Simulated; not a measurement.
Step 1 of the relaxation of Bi on the As site in zinc-blende GaAs, charge 0: positions (Å) and forces (eV/Å). Level of theory: PBE, PAW (plane waves to 420 eV). 2×2×2 shifted k-points, no spin polarisation. The relaxation began from host sites, with small random moves. Other starts of this defect can end lower.

```
64
Lattice="11.4913 0.0000 0.0000 0.0000 0.0000 -11.4913 0.0000 11.4913 0.0000" Properties=species:S:1:pos:R:3:forces:R:3 pbc="T T T"
Ga     0.0034    -0.0083     0.0010   -0.0347    0.0640    0.0494
Ga     0.0305     2.9089    -2.9099   -1.4867   -1.5237   -1.0343
Ga     2.8423     2.8462    -0.0442    1.8157   -1.4605    1.9987
Ga     2.8719     0.0063    -2.8664    0.0995   -0.0815   -0.0301
Bi     1.4825     4.2722    -1.4469   -0.8837    0.4230    0.1715
As     1.4377     1.4305    -4.3026    0.0071   -0.0331   -0.1545
As     4.3102     1.4411    -1.4288    0.1160   -0.1785   -0.0558
As     4.3079     4.3006    -4.3072    0.1237   -0.0040   -0.1746
Ga    -0.0140     5.7278    -0.0555   -0.9591    1.0729    1.4225
Ga     0.0035     8.6210    -2.8807   -0.0248   -0.0088    0.0874
Ga     2.8641     8.6165    -0.0013    0.0822   -0.0729    0.0022
Ga     2.8604     5.6870    -2.8737    1.5797    1.9099   -1.4935
As     1.4439    10.0585    -1.4331   -0.0769   -0.0458   -0.0547
As     1.4306     7.1773    -4.3043    0.1876   -0.0224   -0.0154
As     4.3136     7.1808    -1.4442   -0.1745   -0.0694   -0.0761
As     4.3097    10.0460    -4.3104   -0.0332    0.1441   -0.0085
Ga     0.0084     0.0031    -5.7446   -0.0613   -0.0067    0.0060
Ga     0.0067     2.8669    -8.6172   -0.1216    0.0486   -0.0002
Ga     2.8687     2.8649    -5.7468    0.0486   -0.0117    0.0081
Ga     2.8691    -0.0003    -8.6103    0.0520    0.0023   -0.0593
As     1.4342     4.3023    -7.1768    0.0170    0.0275   -0.0187
As     1.4420     1.4431   -10.0525   -0.0275   -0.1663    0.0016
As     4.3143     1.4424    -7.1866   -0.0218   -0.0286    0.0153
As     4.3032     4.3155   -10.0571   -0.0444   -0.2384   -0.1352
Ga     0.0073     5.7439    -5.7408   -0.0831    0.0531   -0.0793
Ga    -0.0030     8.6221    -8.6108    0.0137   -0.0651   -0.1098
Ga     2.8696     8.6235    -5.7524   -0.0389   -0.0622    0.0609
Ga     2.8725     5.7370    -8.6161   -0.0330    0.0793   -0.0163
As     1.4279    10.0578    -7.1813    0.0574   -0.0044    0.0034
As     1.4315     7.1776   -10.0610   -0.1462   -0.0593   -0.0051
As     4.3040     7.1797    -7.1752    0.0360    0.0007   -0.0508
As     4.3038    10.0548   -10.0621   -0.0277    0.0034    0.0851
Ga     5.7436    -0.0007     0.0087    0.0729    0.0031   -0.0340
Ga     5.7446     2.8745    -2.8641    0.0324   -0.0334   -0.0830
Ga     8.6259     2.8693    -0.0036   -0.0427    0.0138   -0.0293
Ga     8.6238    -0.0019    -2.8798    0.0102    0.0263    0.0552
As     7.1777     4.3144    -1.4424    0.0514   -0.0881    0.1015
As     7.1804     1.4339    -4.3177    0.0077    0.0482    0.1370
As    10.0638     1.4350    -1.4368    0.0769    0.0912   -0.2141
As    10.0615     4.3037    -4.3118   -0.1301    0.1001   -0.0717
Ga     5.7407     5.7478    -0.0072    0.0264    0.0531    0.0880
Ga     5.7376     8.6144    -2.8734    0.0639   -0.0006    0.0148
Ga     8.6095     8.6180    -0.0009    0.0499    0.0146   -0.0051
Ga     8.6129     5.7387    -2.8721    0.0501    0.0301   -0.0392
As     7.1803    10.0550    -1.4452   -0.0184    0.0186    0.0232
As     7.1778     7.1744    -4.3071    0.0729    0.0844   -0.0048
As    10.0562     7.1732    -1.4370   -0.1380    0.1979   -0.1107
As    10.0598    10.0516    -4.3160   -0.0377    0.0056   -0.0109
Ga     5.7487     0.0083    -5.7472   -0.0547   -0.1069   -0.0325
Ga     5.7501     2.8799    -8.6218   -0.0336    0.0387   -0.0390
Ga     8.6221     2.8708    -5.7377   -0.0496    0.0418   -0.0972
Ga     8.6222    -0.0072    -8.6225   -0.0713    0.0598    0.0548
As     7.1844     4.3168    -7.1864    0.0017   -0.1052    0.1088
As     7.1883     1.4427   -10.0530   -0.0351   -0.0529   -0.0129
As    10.0499     1.4317    -7.1763    0.0619    0.0129   -0.0451
As    10.0460     4.3090   -10.0539    0.0945    0.0486   -0.0186
Ga     5.7543     5.7463    -5.7433   -0.0938   -0.0414   -0.0116
Ga     5.7414     8.6258    -8.6153   -0.0615   -0.0712   -0.0385
Ga     8.6162     8.6147    -5.7535    0.0049   -0.0383    0.0498
Ga     8.6112     5.7434    -8.6136    0.0287    0.0556   -0.1005
As     7.1791    10.0475    -7.1862    0.0153    0.1070    0.0444
As     7.1806     7.1905   -10.0520   -0.0440   -0.0900   -0.0120
As    10.0510     7.1779    -7.1890    0.0575   -0.0274    0.0840
As    10.0487    10.0580   -10.0492    0.0742   -0.0812   -0.0906
```

The cell's energy here lies 1.07 eV above the relaxed end, reached after 4 steps.
